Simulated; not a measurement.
monolayer GaSe under biaxial strain, atoms relaxed at each strain; no spin-orbit coupling. Depth of the conduction edge below the vacuum level, read on the runs' k-meshes; the valley that forms the edge may change with strain.

Method: PBE (plane waves to 420 eV, PAW).

```tsv
run	strain (%)	conduction edge below vacuum (eV)
-4 %	-4	3.44
-2 %	-2	3.63
+0 %	0	3.99
+2 %	2	?
+4 %	4	4.67
+6 %	6	4.97
```

Problem. Fit a straight line y = a·x + b by least squares to the 5 complete rows (x: strain (%); y: conduction edge below vacuum (eV)).

Solution. the means are x̄ = 0.80 and ȳ = 4.1400; Σ(x − x̄)² = 68.800 and Σ(x − x̄)(y − ȳ) = 10.920, so a = 0.159 and b = ȳ − a·x̄ = 4.013. The largest residual is 0.066. The edge moves by -0.159 eV on the absolute scale for each 1 % of biaxial strain.

Problem. What does the line predict for the withheld row, +2 %, and what did the calculation give?

Solution. the line gives 4.33; the calculation gave 4.34, a miss of 0.01, of the size of the fitted rows' scatter and rounding.
